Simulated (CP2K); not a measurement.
Worked example: self-consistent single point of Ca2Si (cubic antifluorite structure, Fm-3m, not the orthorhombic ground state; lowered to Imm2 by the displacement; 3 atoms in the cell) in CP2K.

Computed with LDA (Pade form), GPW, DZVP-MOLOPT-SR-GTH basis, GTH-PADE potentials (GTH_POTENTIALS) (CP2K).

The change in words: 1 x 1 x 1 supercell, one Ca atom moved by 0.02 angstrom along a cubic axis (a + b - c of the primitive cell, not the Cartesian z below). Reference geometry:
```xyz
3
Lattice="5.0449 0.0000 0.0000 2.5225 4.3690 0.0000 2.5225 1.4563 4.1192" Properties=species:S:1:pos:R:3 pbc="T T T"
Ca     7.5674     4.3690     3.0894
Ca     2.5225     1.4563     1.0298
Si     0.0000     0.0000     0.0000
```

Reference input (self-consistent single point, DFT LDA (Pade form), GPW, DZVP-MOLOPT-SR-GTH basis, GTH-PADE potentials (GTH_POTENTIALS)): CUTOFF = 500 Ry; REL_CUTOFF = 40 Ry; SMEAR/METHOD = FERMI_DIRAC; ELECTRONIC_TEMPERATURE = 580.23 K; KPOINTS/SCHEME = MONKHORST-PACK 3 3 3; XC_FUNCTIONAL = PADE; Ca/BASIS_SET = DZVP-MOLOPT-SR-GTH-q10; Ca/POTENTIAL = GTH-PADE-q10; Si/BASIS_SET = DZVP-MOLOPT-SR-GTH-q4; Si/POTENTIAL = GTH-PADE-q4; METHOD = GPW; EPS_DEFAULT = 1e-10. This run's input differs from it in these lines:

```diff
@@ -69,3 +69,3 @@
       SCALED
-      Ca       0.75000000     0.75000000     0.75000000
+      Ca       0.75280300     0.75280300     0.74719700
       Ca       0.25000000     0.25000000     0.25000000
```

Output (repeated stretches shortened):

```
 SCF WAVEFUNCTION OPTIMIZATION

  Step     Update method      Time    Convergence         Total energy    Change
     1 NoMix/Diag. 0.20E+00      -     2.06365890       -77.8088373739 -7.78E+01
     2 Broy./Diag. 0.20E+00      -     0.01639111       -77.2601812100  5.49E-01
     3 Broy./Diag. 0.20E+00      -     0.12980609       -77.2782045069 -1.80E-02
     4 Broy./Diag. 0.20E+00      -     0.00341987       -77.3698277678 -9.16E-02
     5 Broy./Diag. 0.20E+00      -     0.00428687       -77.4790390968 -1.09E-01
     6 Broy./Diag. 0.20E+00      -     0.00106351       -77.4803593785 -1.32E-03
   [... 4 lines left out ...]
    11 Broy./Diag. 0.20E+00      -     0.00005605       -77.4665206918 -2.11E-03
    12 Broy./Diag. 0.20E+00      -     0.00000508       -77.4668647894 -3.44E-04
    13 Broy./Diag. 0.20E+00      -     0.00000951       -77.4667933757  7.14E-05
    14 Broy./Diag. 0.20E+00      -     0.00000057       -77.4668118645 -1.85E-05
  *** SCF run converged in    14 steps ***

  Overlap energy of the core charge distribution:               0.00000000000000
  Self energy of the core charge distribution:               -154.92198820961698
  Core Hamiltonian energy:                                     35.71058441644200
  Hartree energy:                                              52.98393730988325
  Exchange-correlation energy:                                -11.23934428131113
  Electronic entropic energy:                                  -0.00000109987236
  Fermi energy:                                                 0.16887393275115

  Total energy:                                               -77.46681186448268
  Total energy (extrapolated to T->0):                        -77.46681131454650

                     Mulliken Population Analysis

   [... lines left out ...]

 STRESS| Analytical stress tensor [bar]
 STRESS|                        x                   y                   z
 STRESS|      x       -1.55587184658E+04   2.30530864860E+02   1.47438869635E+02
 STRESS|      y        2.30530864860E+02  -1.58248104116E+04   8.50980201209E+01
 STRESS|      z        1.47438869635E+02   8.50980201209E+01  -1.53081920547E+04
 STRESS| 1/3 Trace                                            -1.55639069774E+04
```

The run converged in 14 iterations. Against the reference run the free energy is nearly the same (within 1 meV/atom), the pressure stays at -1.56 GPa, the largest force goes from 0.000 to 0.068 eV/Å and the gap on the mesh hardly changes (1.027 to 1.022 eV).

The starting cell comes from a database of computed structures (which also holds hypothetical and non-ambient phases and stackings), without a prior relaxation at this level. Its lattice was rescaled by up to half a per cent. For this run, on top of that: 1 x 1 x 1 supercell, one Ca atom moved by 0.02 angstrom along a cubic axis. Values carry the incompleteness of an atom-centred basis.
